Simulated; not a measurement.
Response to strain in InAs

The reference is InAs in the zinc blende structure (space group F-43m, No. 216; a = 6.187 Å). Axes: x, y, z lie along the cube axes.

Strains are applied to the cell and any free atomic positions relax; under biaxial strain the out-of-plane vector relaxes too.

Levels (PAW, earlier PAW set): PBE (420 eV, spin-orbit coupling left out); r2SCAN (500 eV, no spin-orbit coupling).

The base cell above is that of PBE; each level relaxes its own structures.

Notes on the quantities. pressure: mean of the normal stresses, compression positive.

| case | pressure, PBE | pressure, r2SCAN |
|---|---|---|
| biaxial strain −0.20 %, plane normal [110], relaxed out of plane | 0.1 GPa | 0.2 GPa |
| isotropic strain +1.74 % | -2.2 GPa | -2.6 GPa |
| isotropic strain +2.79 % | -3.3 GPa | -3.9 GPa |
| isotropic strain +4.47 % | -4.6 GPa | -5.5 GPa |
| uniaxial strain ε_xx = +4.41 % | -1.9 GPa | -2.2 GPa |
| uniaxial strain ε_yy = −3.42 % | 1.8 GPa | 2.1 GPa |
| tensor shear ε_xz = −0.19 % | 0.0 GPa | 0.0 GPa |
| tensor shear ε_xz = +2.76 % | 0.0 GPa | 0.1 GPa |
| strain tensor (xx, yy, zz, yz, xz, xy) = (+0.91, +0.31, +1.45, +0.25, −0.94, −0.23) % | -1.2 GPa | -1.4 GPa |
| strain tensor (xx, yy, zz, yz, xz, xy) = (+0.48, −0.07, +0.39, +0.13, +0.31, +0.28) % | -0.4 GPa | -0.4 GPa |
| strain tensor (xx, yy, zz, yz, xz, xy) = (+0.06, −0.25, −0.56, −0.34, −0.23, +0.14) % | 0.4 GPa | 0.4 GPa |

The two levels differ by at most about 0.9 GPa. Near ties aside, they put the cases in the same order.

A case with no gap was solved on a k-mesh chosen for an insulator, which is coarse for it. Whether these cells are dynamically stable was not tested. The final runs are not spin-polarised.
